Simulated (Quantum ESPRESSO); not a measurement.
## Quick settings and what they miss: Cs₂AgBiBr₆ (Fm-3m, 10 atoms in the cell)

Self-consistent single point.

```yaml
crystal:
  lattice:
    - [0.00000, 5.65454, 5.65454]
    - [5.65454, 0.00000, 5.65454]
    - [5.65454, 5.65454, 0.00000]
  atoms:
    - { symbol: Cs, position: [0.75000, 0.75000, 0.75000] }
    - { symbol: Cs, position: [0.25000, 0.25000, 0.25000] }
    - { symbol: Ag, position: [0.50000, 0.50000, 0.50000] }
    - { symbol: Bi, position: [0.00000, 0.00000, 0.00000] }
    - { symbol: Br, position: [0.74919, 0.25081, 0.25081] }
    - { symbol: Br, position: [0.25081, 0.74919, 0.74919] }
    - { symbol: Br, position: [0.25081, 0.74919, 0.25081] }
    - { symbol: Br, position: [0.74919, 0.25081, 0.74919] }
    - { symbol: Br, position: [0.25081, 0.25081, 0.74919] }
    - { symbol: Br, position: [0.74919, 0.74919, 0.25081] }
```

Method: PBE, GBRV 1.5 ultrasoft (PBE) pseudopotentials (plane waves; Quantum ESPRESSO).

Base settings: ecutwfc = 40 Ry; ecutrho = 320 Ry; occupations = fixed; K_POINTS = automatic 3 3 3 1 1 1; nbnd = 55; conv_thr = 1e-09 Ry; mixing_beta = 0.7.

Tight run (finer mesh or higher cutoff; not a proven limit): ecutwfc: 40 Ry → 56 Ry; ecutrho: 320 Ry → 448 Ry; conv_thr: 1e-09 Ry → 7.3e-11 Ry; K_POINTS: automatic 3 3 3 1 1 1 → automatic 5 5 5 1 1 1. It gave top of the valence band (on the code's own zero) 4.08 eV; gap on the k-point mesh 1.38 eV; pressure 1.17 GPa; largest force (vector length) 0.187 eV/Å.

Quick runs, as changes from the base:
- A: the base itself
- B: ecutwfc: 40 Ry → 24 Ry; ecutrho: 320 Ry → 192 Ry; occupations: fixed → smearing; nbnd: 55 → default; smearing: default → fermi-dirac; degauss: default → 0.0147 Ry
- C: occupations: fixed → smearing; nbnd: 55 → default; conv_thr: 1e-09 Ry → 7.3e-05 Ry; K_POINTS: automatic 3 3 3 1 1 1 → automatic 4 4 4 1 1 1; smearing: default → fermi-dirac; degauss: default → 0.036749 Ry

Energies are extrapolated to zero smearing width, which holds to low order in the width alone (under cold and Methfessel-Paxton smearing the free energy itself is taken).

Dashes: pressure of C, not trusted under this conv_thr with d or f elements; gap of C, not read, as its broad Fermi-Dirac smearing leaves levels near the band edges partly filled (this does not make the crystal a metal).

Gaps are read on each run's own mesh, which may miss the band edges.

The count of work is k-points × plane waves × bands × iterations; it is no time. Core times come from one kind of shared machine and are given to one figure; runs under 30 s give none.

The starting cell comes from a database of computed structures (which also holds hypothetical and non-ambient phases and stackings), without a prior relaxation at this level. Its lattice was rescaled by a random factor within 2.5 % of one. Spin-orbit coupling is off. The shifted mesh does not hold Γ, so a gap read on it misses any band edge there.

```tsv
run	energy less tight (meV/atom)	pressure less tight (GPa)	largest miss in a force vector (eV/Å)	gap on the mesh less tight (eV)	count of work / tight	core time / tight (rough)
A	7.3	-0.12	0.000	0.144	0.19	0.3
B	278.7	-8.69	0.010	0.153	0.090	0.1
C	35.3	–	0.102	–	0.22	0.3
```

Among the runs at the tight run's level, the energy misses run from 7.3 to 278.7 meV/atom.

Left out of this page: 2 runs of the series outside the window shown, repeating another row's setting, or not comparable.
